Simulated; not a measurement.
Input and output of a self-consistent single point for FeAuO2 (R3m, 4 atoms in the cell) (unnamed code).

Level of theory: LDA (PW92)+U, default PAW files made with PBE (plane waves; the unnamed code).

The change in words: 1 x 1 x 1 supercell, one Au atom moved by 0.02 angstrom along z. Reference geometry:
```
FeAuO2
1.0
    1.51854     0.87673     6.14904
   -1.51854     0.87673     6.14904
    0.00000    -1.75346     6.14904
Fe Au O
1 1 2
Direct
  0.00000   0.00000   0.00000
  0.50000   0.50000   0.50000
  0.38897   0.38897   0.38897
  0.61103   0.61103   0.61103
```
Moments meant for the start (each program seeds them in its own way; μB, in the order of the atoms Fe Au O O): 4.0 0.0 0.0 0.0.

Reference input (self-consistent single point, DFT, LDA (PW92)+U, plane waves, default PAW files made with PBE): basis.ecutwfc = 420 eV; kpoints.mp_grid.grid = 9 9 9; hamiltonian.xc = lda; hamiltonian.pseudopotentials = {kind: paw} (the program's default PAW files); hamiltonian.hubbard.sites = [{species: Fe, l: d, u_eff: 5.3}] eV; magnetization.spin_polarized = true; scf.occupations.method = fermi_dirac; scf.occupations.width = 0.05 eV. This run's input differs from it in these lines:

```diff
@@ -7,3 +7,3 @@
     - { symbol: Fe, position_ang: [0.000000, 0.000000, 0.000000], spin: 4.0 }
-    - { symbol: Au, position_ang: [0.000000, 0.000000, 9.223566] }
+    - { symbol: Au, position_ang: [0.000000, -0.000000, 9.243563] }
     - { symbol: O, position_ang: [0.000000, 0.000000, 7.175436] }
```

Log, with long lists cut:

```
SCF iter   1: F=—  HF=-18417.772687 eV  |F-HF|=—  |Δ(HF+E_count)|=         —  Δρ=5.28e-1 (↑1.88e-1 ↓5.28e-1)  dr2=4.60e2  dr2_m=2.05e1  M=0.064 μB ∫|m|=0.273 μB  β_m=0.30  ethr=3.10e-3  ⟨swp⟩=5.3  Hψ=19286  notcnv=0
all-band conjugate gradients solve this SCF's bands
preconditioner: auto → Kerker (q_TF=auto, 2.708 Å⁻¹)
spin=Collinear: Kerker preconditioning applied to the charge; magnetization (m = ρ↑ − ρ↓) channel mixes plain (no charge-response kernel on spin).
   [... lines left out ...]
Mixer restart at iter 18: flushing history
SCF iter  19: F=-18390.958637 eV  HF=-18390.958637 eV  |F-HF|=2.73e-7  |Δ(HF+E_count)|=   4.12e-8  Δρ=1.48e-5 (↑5.00e-6 ↓1.48e-5)  dr2=2.85e-7  dr2_m=1.24e-8  M=4.994 μB ∫|m|=4.994 μB  β_m=1.00  ethr=2.53e-11  ⟨swp⟩=2.0  Hψ=8912  notcnv=0  κ⁻¹=1.0e0(r=1)
SCF iter  20: F=-18390.958637 eV  HF=-18390.958637 eV  |F-HF|=1.26e-9  |Δ(HF+E_count)|=   4.20e-8  Δρ=1.15e-6 (↑5.79e-7 ↓1.15e-6)  dr2=1.46e-9  dr2_m=9.30e-11  M=4.994 μB ∫|m|=4.994 μB  ethr=2.53e-11  ⟨swp⟩=1.8  Hψ=15431  notcnv=0
SCF 1 converged in 20 iterations: F = -18390.958637 eV  dr2 = 1.46e-9
an eigenvalue changed by more than its tolerance at an iteration that met the thresholds in force, so the SCF went on 2 times, its first undamped step at …
Magnetization: 4.9941 μB (25.9971 up, 21.0029 down)
Absolute magnetization: 4.9942 μB (∫|ρ↑−ρ↓|, with the PAW one-centre terms)
Spin contamination: 0.0062 ħ² per cell (⟨S²⟩ above its minimum at these occupations)
Per-site moments (μB) at R_I (Å): [(3.9134885835273003, 0.838106482188673), (0.07064956722385654, 0.8366048624999994), (0.2800608108275488, 0.838106482188673), (0.27515335491758836, 0.8366048624999994)]
Free energy (F): -18390.958637 eV
Internal energy: -18390.957399 eV  (E = F + TS)
E sigma→0 (E₀):  -18390.958018 eV
   [... lines left out ...]
Fermi energy:    13.476592 eV
   [... lines left out ...]
--- Stress (GPa, compression-positive) ---
       -3.132759       0.000000       0.000000
        0.000000      -3.132759      -0.000000
        0.000000      -0.000000      -6.561773
  P = ⅓ Tr σ = -4.2758 GPa (-42.758 kbar)
  The stress holds the Pulay correction. Without it, at fixed plane waves, as pw.x and ABINIT print it: P = -4.9708 GPa
Occupation matrices written to occupation_matrices
```

The run converged in 20 iterations. 

The starting cell comes from a database of computed structures (which also holds hypothetical and non-ambient phases and stackings), without a prior relaxation at this level. Its lattice was rescaled by up to half a per cent. For this run, on top of that: 1 x 1 x 1 supercell, one Au atom moved by 0.02 angstrom along z. With one magnetic atom in the cell only a parallel order is possible. With U or open f shells several self-consistent states can exist. With a pressure of about -4 GPa the cell is away from its equilibrium volume at this level. The unnamed code's pressure includes its estimate of the finite-basis (Pulay) stress. Without the estimate this run gives -4.97 GPa.

These are the values that this program gave, and no reference: magnets with a U can end in a higher state.

Cost on one core of a shared machine: roughly 60 s.

Keys are those of the unnamed code.
